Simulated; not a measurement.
Base system: InN in the wurtzite structure (space group P6_3mc, No. 186; a = 3.581 Å, c = 5.788 Å). Axes: x lies along a and z along c of the hexagonal cell.

(Cell as relaxed with PBE.)

Levels (PAW, earlier PAW set): PBE (420 eV, no spin-orbit coupling); PBEsol (420 eV, scalar-relativistic without spin-orbit coupling).

Each level relaxes its own structure.

| base | PBE | PBEsol |
|---|---|---|
| volume per atom | 16.07 Å³ | 15.48 Å³ |
| lattice parameter a | 3.581 Å | 3.537 Å |
| band gap | zero | zero |

Now apply this change: the cell is stretched by 2.87 % along y with no lateral relaxation; the atoms relax in the strained cell.

```json
[
 {"quantity": "energy relative to the base (free energy F)", "PBE": "+8.0 meV/atom", "PBEsol": "+8.3 meV/atom"},
 {"quantity": "pressure (mean of the normal stresses, compression positive)", "PBE": "-3.3 GPa", "PBEsol": "-3.7 GPa"},
 {"quantity": "largest internal atomic displacement", "PBE": "0.019 Å", "PBEsol": "0.019 Å"},
 {"quantity": "shortest interatomic distance", "PBE": "2.204 Å", "PBEsol": "2.177 Å"}
]
```

PBE's energy relative to the base lies 0.3 meV/atom below PBEsol's; PBE's pressure lies 0.4 GPa above PBEsol's; PBE's shortest interatomic distance lies 0.027 Å above PBEsol's (1.2 %); the two agree on the largest internal atomic displacement. Neither level is exact; PBEsol is the comparison here, not a measurement.

Stability against distortions was not tested. The final runs are not spin-polarised. Gaps under 0.05 eV, about the width of the smearing, are given as zero. A zero or small gap of InN can be the functional's error rather than a property of the material.
